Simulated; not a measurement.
Density of states of NaCl₃ (Pm-3n) near the Fermi level, PBEsol, rigid bands.

```
E − E_F (eV) | states/eV/cell
    -1.95 | ######## 5.56
    -1.85 | ######### 5.69
    -1.75 | ######### 6.06
    -1.65 | ########### 7.45
    -1.55 | ############ 8.07
    -1.45 | ############ 7.81
    -1.35 | ######### 6.01
    -1.25 | ########## 6.92
    -1.15 | ########### 7.28
    -1.05 | ############### 9.96
    -0.95 | ############ 8.04
    -0.85 | ############## 8.95
    -0.75 | ############### 9.92
    -0.65 | ############ 7.97
    -0.55 | ################## 11.8
    -0.45 | ###################### 14.3
    -0.35 | ######################### 16.4
    -0.25 | ############################## 19.8
    -0.15 | ##################### 14.2
    -0.05 | ######## 5.25
     0.05 | #### 2.63
     0.15 | ## 1.62
     0.25 | ## 1.59
     0.35 | ## 1.58
     0.45 | ## 1.59
     0.55 | ## 1.61
     0.65 | ## 1.64
     0.75 | ### 1.69
     0.85 | ### 1.75
     0.95 | ### 1.81
     1.05 | ### 1.92
     1.15 | ### 2.05
     1.25 | ### 2.24
     1.35 | #### 2.51
     1.45 | ##### 3.01
     1.55 | ###### 4.17
     1.65 | ######### 6.25
     1.75 |  0.00
     1.85 |  0.00
```

Q: How far does the Fermi level move in a rigid band for 0.1 electron a cell added or removed?

A: 27 meV and -23 meV.

A metal at this level (no band gap); rigid bands, thermally averaged at 300 K, both spins. Spin-orbit coupling is left out. Geometry: cell and atoms relaxed with PBEsol.

Computed structure with no diffraction record at hand here (it may be known, metastable or hypothetical): NaCl3 (Pm-3n).
